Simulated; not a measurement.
Reference: BN (Fmm2), PBEsol+D3BJ, rigid bands (plane waves, PAW, scalar-relativistic); axes and stresses refer to this cell.

```xyz
2
Lattice="0.0000 3.2389 2.1630 1.2510 0.0000 2.1630 1.2510 3.2389 0.0000" Properties=species:S:1:pos:R:3 pbc="T T T"
B      1.2510     3.2389     0.0006
N      1.2510     3.2389     2.8835
```

- electron mass along x: 2.4 mₑ
- electron conductivity mass: 0.47 mₑ
- Seebeck coefficient, p-type 1e19 cm⁻³: 359 μV/K

Question: Change: biaxial stress xx = yy = -1 GPa (compression positive). What happens to electron mass along x, electron conductivity mass, Seebeck coefficient, p-type 1e19 cm⁻³?

Answer: electron mass along x rises to 2.6 mₑ; electron conductivity mass goes up to 0.49 mₑ; Seebeck coefficient, p-type 1e19 cm⁻³ moves little, to 367 μV/K.

Question: Change: biaxial stress xx = yy = 1 GPa (compression positive). What happens to electron mass along x, electron conductivity mass, Seebeck coefficient, p-type 1e19 cm⁻³?

Answer: electron mass along x drops to 2.3 mₑ; electron conductivity mass moves little, to 0.46 mₑ; Seebeck coefficient, p-type 1e19 cm⁻³ moves little, to 355 μV/K.

Question: Change: biaxial stress xx = yy = 2 GPa (compression positive). What happens to electron mass along x, electron conductivity mass, Seebeck coefficient, p-type 1e19 cm⁻³?

Answer: electron mass along x drops to 2.2 mₑ; electron conductivity mass drops to 0.45 mₑ; Seebeck coefficient, p-type 1e19 cm⁻³ moves little, to 352 μV/K.

Question: Change: uniaxial stress zz = -1 GPa (compression positive). What happens to electron mass along x, electron conductivity mass, Seebeck coefficient, p-type 1e19 cm⁻³?

Answer: electron mass along x moves little, to 2.4 mₑ; electron conductivity mass moves little, to 0.47 mₑ; Seebeck coefficient, p-type 1e19 cm⁻³ moves little, to 359 μV/K.

Question: Change: uniaxial stress zz = -2 GPa (compression positive). What happens to electron mass along x, electron conductivity mass, Seebeck coefficient, p-type 1e19 cm⁻³?

Answer: electron mass along x moves little, to 2.4 mₑ; electron conductivity mass moves little, to 0.47 mₑ; Seebeck coefficient, p-type 1e19 cm⁻³ moves little, to 359 μV/K.

Question: Change: uniaxial stress zz = 1 GPa (compression positive). What happens to electron mass along x, electron conductivity mass, Seebeck coefficient, p-type 1e19 cm⁻³?

Answer: electron mass along x moves little, to 2.4 mₑ; electron conductivity mass moves little, to 0.47 mₑ; Seebeck coefficient, p-type 1e19 cm⁻³ moves little, to 358 μV/K.

Masses are for dilute carriers at 300 K, harmonic means over directions unless an axis is named. Seebeck coefficients are for the stated density at 300 K, with one relaxation time for all states and whether or not that doping can be reached. Spin-orbit coupling is left out unless a row names it. Stresses and pressures are the targets of the relaxation.  The structure type is held under load, also where the real crystal would transform.

Hypothetical stacking: BN (Fmm2) has flat hexagonal layers stacked along y, each shifted by half an in-plane lattice vector from the next. Symmetry holds this stacking, which is a saddle point for sliding of the layers, not a stable polytype. PBEsol with a dispersion correction tends to overbind, so the cell can be several per cent short, in bad cases over ten, which usually narrows a gap: BN (Fmm2).
